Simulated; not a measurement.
```
CELL_PARAMETERS angstrom
      3.88937     0.00000     0.00000
     -1.94469     3.36829     0.00000
      0.00000     0.00000    76.50843
ATOMIC_POSITIONS crystal
  Al 0.00000 0.00000 0.00005
  P  0.00000 0.00000 0.03132
  Al 0.66667 0.33333 0.04168
  P  0.66667 0.33333 0.07286
  Al 0.33333 0.66667 0.08332
  P  0.33333 0.66667 0.11459
  Al 0.66667 0.33333 0.12502
  P  0.66667 0.33333 0.15629
  Al 0.33333 0.66667 0.16665
  P  0.33333 0.66667 0.19783
  Al 0.00000 0.00000 0.20829
  P  0.00000 0.00000 0.23956
  Al 0.33333 0.66667 0.24999
  P  0.33333 0.66667 0.28125
  Al 0.00000 0.00000 0.29169
  P  0.00000 0.00000 0.32295
  Al 0.33333 0.66667 0.33338
  P  0.33333 0.66667 0.36465
  Al 0.00000 0.00000 0.37501
  P  0.00000 0.00000 0.40619
  Al 0.66667 0.33333 0.41666
  P  0.66667 0.33333 0.44792
  Al 0.00000 0.00000 0.45835
  P  0.00000 0.00000 0.48962
  Al 0.66667 0.33333 0.49998
  P  0.66667 0.33333 0.53116
  Al 0.33333 0.66667 0.54162
  P  0.33333 0.66667 0.57289
  Al 0.66667 0.33333 0.58332
  P  0.66667 0.33333 0.61458
  Al 0.33333 0.66667 0.62502
  P  0.33333 0.66667 0.65628
  Al 0.66667 0.33333 0.66672
  P  0.66667 0.33333 0.69799
  Al 0.33333 0.66667 0.70835
  P  0.33333 0.66667 0.73953
  Al 0.00000 0.00000 0.74999
  P  0.00000 0.00000 0.78126
  Al 0.33333 0.66667 0.79169
  P  0.33333 0.66667 0.82295
  Al 0.00000 0.00000 0.83332
  P  0.00000 0.00000 0.86450
  Al 0.66667 0.33333 0.87496
  P  0.66667 0.33333 0.90623
  Al 0.00000 0.00000 0.91665
  P  0.00000 0.00000 0.94792
  Al 0.66667 0.33333 0.95835
  P  0.66667 0.33333 0.98961
```

Level of theory: PBE (plane waves to 420 eV, PAW). Scalar-relativistic, without spin–orbit coupling; PBE gaps are too small against experiment. Its k-point mesh 9×9×1, Fermi–Dirac width 0.01 eV.

Which polytype is this, and how does it compare with the cubic form?

AlP 24R (hchhchhh), stacking ACBCBABABACACBCBCBABACAC, hexagonality 75 %, space group R3m (a stacking that need not occur in nature); +2.7 meV/atom against 3C, layer spacing over a = 0.8196 (ideal 0.8165).
